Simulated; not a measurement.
The reference is BeSe in the zinc blende structure (space group F-43m, No. 216; a = 5.1289 Å). Axes: x, y, z lie along the cube axes.

Perturbation: the cell is stretched by 1.34 % along x with no lateral relaxation, atoms relaxed at fixed cell.

Levels (PAW): PBEsol (420 eV, without spin-orbit coupling); r2SCAN (500 eV, without spin-orbit coupling).

The geometry is relaxed with PBEsol.

| Item | Value |
|---|---|
| PBEsol band gap | 2.44 eV |
| PBEsol pressure | -1.04 GPa |
| PBEsol smallest direct gap | 4.16 eV |

With r2SCAN at the same geometry, the band gap increases by 0.614 eV to 3.06 eV; the pressure goes up by 1.52 GPa to 0.48 GPa; the smallest direct gap rises by 0.90 eV to 5.06 eV.

Single points use the geometry relaxed with PBEsol. Their cutoffs differ, which shifts pressures a little. The cells carry an imposed strain or load. Stability against distortions was not tested.
